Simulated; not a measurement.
Take CrAs in the NiAs type structure (space group P6_3/mmc, No. 194; ferromagnetic; a cell from a computed database, its experimental status unchecked; relaxed with 0.1 eV smearing) as the base.

```
CELL_PARAMETERS angstrom
      3.57507     0.00000     0.00000
     -1.78754     3.09610     0.00000
      0.00000     0.00000     5.52018
ATOMIC_POSITIONS crystal
  Cr 0.00000 0.00000 0.00000
  Cr 0.00000 0.00000 0.50000
  As 0.33333 0.66667 0.25000
  As 0.66667 0.33333 0.75000
```

Cartesian axes are those of the cell as printed.

Level of theory: PBEsol (plane waves to 420 eV, PAW, no spin-orbit coupling).

Modification: the cell is compressed by 2.57 % along x with no lateral relaxation; the atoms relax in the strained cell.

Q: Predict the stress tensor and what it implies for the stiffness.

A: Stress of the strained cell less that of the base (GPa, compression positive):
```
    4.3     0.0     0.0
    0.0     2.2     0.0
    0.0     0.0     2.2
```

Then −Δσ_ii/ε with ε = -0.0257 gives secant stiffness values (nonlinear terms included at this strain): C11 ≈ 168 GPa, C12 ≈ 84 GPa and C13 ≈ 84 GPa.

As a check, the harmonic strain energy ½ V₀ σ:ε is 5.3 meV/atom; the computed energy rise is 5.3 meV/atom.

The magnetic state is the one reached from the starting moments; the real material's order can differ, and small cells can't hold many antiferromagnetic ones. Stability against distortions to lower symmetry was not tested.

The program is a quantum-chemistry and plane-wave code.
